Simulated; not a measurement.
The parent structure is SnTe in the rock salt structure (space group Fm-3m, No. 225).

Space group Fm-3m (No. 225); a = 6.4093 Å, b = 6.4093 Å, c = 6.4093 Å, α = 90.00°, β = 90.00°, γ = 90.00°

```json
[
 {"atom": "Sn", "site": "4a", "symmetry": "m-3m", "x": "0.0000", "y": "0.0000", "z": "0.0000"},
 {"atom": "Te", "site": "4b", "symmetry": "m-3m", "x": "0.5000", "y": "0.5000", "z": "0.5000"}
]
```
(The calculation used a cell of 2 atoms; values per cell refer to that cell.)

All numbers come from DFT with PBE, PAW potentials and a 420 eV plane-wave cutoff, without spin-orbit coupling.

For the base:

```
Item       Result
--------  -------
Band gap  0.05 eV
```

Modification: every lattice vector is shortened by 0.50 %; the atoms relax in the strained cell.

Question: What happens to the band gap and energy relative to the base?

Answer: The band gap shrinks from 0.05 eV to 0.01 eV; the energy grows by 1.0 meV/atom.

Both gaps lie at L. Spin-orbit coupling, left out here, inverts the band edges of rock salt SnTe at L, so with it the gap can change in the opposite direction under compression. No phonon test of stability was made. All final runs are without spin polarisation. SnTe is a narrow-gap semiconductor, and the size of so small a gap depends on the functional as well as on spin-orbit coupling.
